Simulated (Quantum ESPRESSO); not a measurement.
# Short convergence ladders for a (001) slab of ZrS2 (cut from a parent of space group no. 164; 3 atoms in the cell)

```
CELL_PARAMETERS angstrom
      3.67098     0.00000     0.00000
     -1.83549     3.17916     0.00000
      0.00000     0.00000    16.91869
ATOMIC_POSITIONS crystal
  Zr 0.00000 0.00000 0.50000
  S  0.33333 0.66667 0.58626
  S  0.66667 0.33333 0.41374
```

Base method: PBE, PseudoDojo standard norm-conserving (PBE) pseudopotentials (plane waves; Quantum ESPRESSO).

Base settings: ecutwfc = 70 Ry; occupations = smearing; smearing = fermi-dirac; degauss = 0.00147 Ry; mixing_mode = local-TF; potentials = {Zr: Zr.upf, S: S.upf}; K_POINTS = automatic 4 4 1 0 0 0; conv_thr = 1e-09 Ry; mixing_beta = 0.3.

The count of work is k-points × plane waves × bands × iterations; it is no time. 

**The k-point mesh**

Only quantities that move along the ladder and can be compared are tabulated.

| K_POINTS | free energy less the last step's (meV/atom) | largest difference of a force vector from the last step's (eV/Å) | count of work / last |
|---|---|---|---|
| automatic 2 2 1 0 0 0 | 308.61 | 0.362 | 0.048 |
| automatic 4 4 1 0 0 0 | 23.67 | 0.021 | 0.092 |
| automatic 5 5 1 0 0 0 | 8.82 | 0.016 | 0.13 |
| automatic 7 7 1 0 0 0 | 1.29 | 0.005 | 0.22 |
| automatic 19 19 1 0 0 0 | 0.00 | 0.000 | 1.0 |

Coarsest K_POINTS that holds the forces within 0.01 eV/Å of the last step, with all finer ones: automatic 7 7 1 0 0 0, at 0.22 of the last step's count of work; the step before is off by 0.016 eV/Å.

Coarsest K_POINTS that holds the free energy within 5 meV/atom of the last step, with all finer ones: automatic 7 7 1 0 0 0, at 0.22 of the last step's count of work; the step before is off by 8.8 meV/atom.

**The depth of the slab**

Surface energy = (E_slab − N e_bulk)/2A, with e_bulk from the bulk crystal on its finest mesh (429 k-points); the slabs' 4 4 1 mesh leaves an error of about 24 meV/atom (3-atom slab, table above) that the bulk's fine mesh does not share, and its total grows with N. This mismatch makes nearly all of the steady rise below, so the column does not show how the surface energy depends on depth. ZrS2 is also a layered crystal, and plain PBE lacks the dispersion forces that hold its layers together, so even on matching meshes it would underestimate the cost of parting them.

The mesh stays at the base's, so the ladder's end is converged at best in this setting alone.

Only quantities that move along the ladder and can be compared are tabulated.

```tsv
atoms	unrelaxed surface energy (J/m²)	gap on the mesh (eV)	count of work / last
3	0.028	1.104	0.039
6	0.075	1.037	0.11
9	0.123	1.006	0.20
12	0.170	0.987	0.57
15	0.218	0.931	1.0
```

Smallest size that holds the gap on the mesh within 0.05 eV: not settled: the last two steps still differ by 0.056 eV, over half the tolerance, so the ladder does not show it. The drops shrink with depth up to 12 atoms, and the last one breaks that trend, so it may be numerical and should not be read as an effect of thickness.

Smallest size that holds the unrelaxed surface energy within 0.02 J/m²: cannot be read from this ladder: the last two steps differ by 0.048 J/m², but through the mismatch of meshes. Deeper slabs would not cure this; a finer slab mesh, or a bulk reference on a matching one, is needed.

On the base run: the starting cell has typed, rounded lattice constants, without a prior relaxation at this level. The slab is cut from that crystal, and its faces are unrelaxed. Its lattice was rescaled by up to half a per cent. Spin polarisation is off, though cut faces can carry moments; a gap of a slab can lie between surface states.
